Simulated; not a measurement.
Defect migration in zinc-blende InP: In vacancy, charge state -3. The step: a nearby In atom hops onto the vacant site; the atom moves 4.01 Å along (0.00, 0.48, -0.48) of the unit cell; the moving atom starts with neighbours P at 2.54, 2 P at 2.61, P at 2.62 Å and ends with P at 2.54, 2 P at 2.61, P at 2.62 Å. A PBE band (plane-wave PAW, one k-point at (0.250, 0.250, 0.250), 64 host sites, 117 SCF runs with any check of the saddle's order, static, no finite-size correction) gives a forward barrier of 1.63 eV. The program found a first-order saddle point. The charge state is imposed; whether it is stable for some Fermi level was not computed. Forms of the defect that were not tried may lie lower.

Single points at the band's start and saddle point can refine it. Rough cost of one point, in units of the band's mean SCF on the same machine:

```tsv
Level	Cost of one point
PBE, a 2×2×2 k-point mesh shifted by half a step	about 4
r2SCAN at 500 eV, one k-point at (0.250, 0.250, 0.250)	about 2
```

Problem. Which of these move the barrier by more than 0.1 eV, and how far does each move it?

Solution. PBE, a 2×2×2 k-point mesh shifted by half a step: -0.02 eV; r2SCAN at 500 eV, one k-point at (0.250, 0.250, 0.250): +0.13 eV. Each functional is compared with PBE at the same k-points.

The program is a code for electronic structure.
